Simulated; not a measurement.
Base system: PbI₂ in the CdI2 type structure (space group P-3m1, No. 164; a = 4.439 Å, c = 6.741 Å; layered).

Now apply this change: a free-standing slab of 1 layer (3 atoms, 3 a layer) is cut normal to the stacking axis, with 15 Å of vacuum and the in-plane cell relaxed.

Levels (PAW): PBEsol-D3(BJ) (420 eV, no SOC); r2SCAN (500 eV, no spin-orbit coupling); HSE06 (420 eV, no spin-orbit coupling).

One geometry, relaxed with PBEsol-D3(BJ), under each level:

Notes on the quantities. electron mass: in plane.

| level | band gap | lowest conduction level above the VBM at special points | electron mass |
|---|---|---|---|
| PBEsol-D3(BJ) | 2.52 eV | Γ 2.52 eV; M 3.15 eV; K 3.73 eV | 0.24 mₑ (at Γ) |
| r2SCAN | 3.04 eV | Γ 3.04 eV; M 3.61 eV; K 4.15 eV | 0.26 mₑ (at Γ) |
| HSE06 | 3.33 eV | Γ 3.33 eV; M 3.95 eV; K 4.53 eV | – |

Single points use the geometry relaxed with PBEsol-D3(BJ). The hybrid gap comes from the SCF mesh plus the semilocal run's edge points and a few special points and is an upper bound. Spin-orbit coupling, missing from the scalar runs, can matter with I and Pb. Masses are band curvatures over ±0.01 Å⁻¹ around the edge. Whether these cells are dynamically stable was not tested.
